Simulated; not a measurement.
The reference is ZnS in the wurtzite structure (space group P6_3mc, No. 186; a = 3.845 Å, c = 6.305 Å). Axes: x lies along a and z along c of the hexagonal cell.

All numbers come from PBE, no spin-orbit coupling.

Strains are applied to the cell and any free atomic positions relax.

One change was made to it. Results:

| quantity | base | after |
|---|---|---|
| shortest interatomic distance | 2.357 Å | 2.351 Å |
| valence-band top at Γ (three highest levels, from the VBM) | 0.00, 0.00, -0.07 eV | 0.00, -0.04, -0.15 eV |
| band gap | 2.08 eV | 2.03 eV |
| energy relative to the base (free energy F) | 0 meV/atom | +1.9 meV/atom |

Which of these changes matches the shifts?
A) tensor shear ε_xz = +0.33 %
B) tensor shear ε_xz = +1.67 %
C) tensor shear ε_xz = +0.67 %

B, tensor shear ε_xz = +1.67 %. For comparison, the valence-band top at Γ in the other runs: tensor shear ε_xz = +0.67 % gives 0.00, -0.01, -0.09 eV; tensor shear ε_xz = +0.33 % gives 0.00, 0.00, -0.08 eV.

No phonon test of stability was made.
